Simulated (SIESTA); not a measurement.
## Short convergence ladders for HgTe (R3m, 2 atoms in the cell)

```
CELL_PARAMETERS angstrom
      0.00000     3.21385     3.21385
      3.21385     0.00000     3.21385
      3.21385     3.21385     0.00000
ATOMIC_POSITIONS crystal
  Hg 0.00449 0.00449 0.00449
  Te 0.25000 0.25000 0.25000
```

Base method: GGA PBEsol, numerical atomic orbitals TZP, PseudoDojo PBEsol standard norm-conserving potentials (rewritten from UPF to PSML) run with SIESTA 5.4.2.

Base settings: XC.functional = GGA; XC.authors = PBEsol; potentials = PseudoDojo PBEsol standard; PAO.BasisSize = TZP; PAO.EnergyShift = 0.01 Ry; MeshCutoff = 350 Ry; kgrid.MonkhorstPack = 3 3 3; OccupationFunction = FD; ElectronicTemperature = 116.05 K; MaxSCFIterations = 150.

**The cutoff of the real-space grid**

The second cell is the first with its lattice scaled by 0.98.

The mesh stays at the base's, so the ladder's end is converged at best in this setting alone.

Only quantities that move along the ladder and can be compared are tabulated.

| MeshCutoff | free energy less the last step's (meV/atom) | energy of the compressed cell less the first (meV/atom) | pressure (GPa) | largest difference of a force vector from the last step's (eV/Å) |
|---|---|---|---|---|
| 175 Ry (181 Ry used) | -41.14 | 23.56 | -0.10 | 0.017 |
| 193 Ry (206 Ry used) | -29.63 | 23.07 | -0.11 | 0.018 |
| 245 Ry (260 Ry used) | -15.30 | 21.11 | -0.25 | 0.009 |
| 315 Ry (321 Ry used) | -8.58 | 20.61 | -0.15 | 0.003 |
| 420 Ry (462 Ry used) | -2.89 | 20.40 | -0.29 | 0.002 |
| 473 Ry (502 Ry used) | -2.29 | 19.80 | -0.37 | 0.004 |
| 525 Ry (585 Ry used) | -1.29 | 20.32 | -0.32 | 0.003 |
| 700 Ry (722 Ry used) | -0.51 | 20.16 | -0.32 | 0.004 |
| 840 Ry (1040 Ry used) | 0.00 | 19.90 | -0.33 | 0.000 |

Coarsest MeshCutoff that holds the energy of the compressed cell less the first within 2 meV/atom of the last step, with all finer ones: 245 Ry (260 Ry used); the step before is off by 3.2 meV/atom.

Coarsest MeshCutoff that holds the forces within 0.01 eV/Å of the last step, with all finer ones: 245 Ry (260 Ry used); the step before is off by 0.018 eV/Å.

State of the free energy at the end of the ladder: still drifting one way, by 1.3 meV/atom over the last two steps, so the last step is no safe reference.

The energy difference between the two cells stays within 1 meV/atom of the last step's from 315 Ry on, the total only from 700 Ry on: much of the error is common to both cells and cancels.

**The setting basis size**

Level: DFT, GGA PBEsol, numerical atomic orbitals of the size in each row, PseudoDojo PBEsol standard norm-conserving potentials (rewritten from UPF to PSML).

Moved along: PAO.BasisSize.

The second cell is the first with its lattice scaled by 0.98.

The mesh stays at the base's, so the ladder's end is converged at best in this setting alone.

The sets are ordered by size and need not be nested.

Only quantities that move along the ladder and can be compared are tabulated.

| basis (functions) | energy of the compressed cell less the first (meV/atom) | pressure (GPa) | largest difference of a force vector from the last step's (eV/Å) | gap on the mesh (eV) |
|---|---|---|---|---|
| SZ (19) | -61.08 | -7.10 | 0.040 | 9.877 |
| SZP (27) | -101.65 | -10.37 | 0.083 | 2.333 |
| DZ (29) | 71.20 | 3.86 | 0.005 | 0.033 |
| DZP (37) | 26.00 | 0.12 | 0.035 | 0.332 |
| TZP (47) | 20.40 | -0.29 | 0.017 | 0.278 |
| TZDP (55) | 19.12 | -0.37 | 0.000 | 0.280 |

Coarsest basis (functions) that holds the forces within 0.02 eV/Å: not settled: the last two steps still differ by 0.017 eV/Å, over half the tolerance, so the ladder does not show it.

Coarsest basis (functions) that holds the gap on the mesh within 0.01 eV of the last step, with all finer ones: TZP (47); the step before is off by 0.052 eV. This is not the band gap of HgTe, which is a zero-gap semimetal: it is read on 3 × 3 × 3 k-points only, with one atom off its site and without spin-orbit coupling.

Coarsest basis (functions) that holds the energy of the compressed cell less the first within 2 meV/atom: not settled: the last two steps still differ by 1.3 meV/atom, over half the tolerance, so the ladder does not show it.

**The relaxed cell against the cutoff**

On HgTe (F-43m, 2 atoms in the cell): atoms on their sites.

In this ladder: MD.TypeOfRun = FIRE; MD.Steps = 40; MD.MaxForceTol = 0.02 eV/Ang; MD.VariableCell = true; MD.MaxStressTol = 0.05 GPa.

The mesh stays at the base's, so the ladder's end is converged at best in this setting alone.

Only quantities that move along the ladder and can be compared are tabulated.

```tsv
MeshCutoff	relaxed volume (Å³/atom)	relaxation steps
175 Ry (178 Ry used)	33.125	13
245 Ry (260 Ry used)	33.035	10
298 Ry (321 Ry used)	33.118	6
420 Ry (464 Ry used)	33.012	7
525 Ry (588 Ry used)	32.986	7
700 Ry (724 Ry used)	33.054	6
```

Coarsest MeshCutoff that holds the relaxed volume within 0.033 Å³/atom: not settled: the last two steps still differ by 0.068 Å³/atom, over half the tolerance, so the ladder does not show it.

At the lowest cutoff the cell relaxes to a volume 0.2 % larger than at the highest, but the volumes go up and down along the ladder by as much, so this is scatter and no trend.

On the base run: the starting cell has typed, rounded lattice constants, without a prior relaxation at this level. Its lattice was rescaled by up to half a per cent. One atom was moved a little off its site on purpose. Spin-orbit coupling is off. Values carry the incompleteness of an atom-centred basis.

Left out of this page: 9 runs of the series outside the window shown, repeating another row's setting, or not comparable.
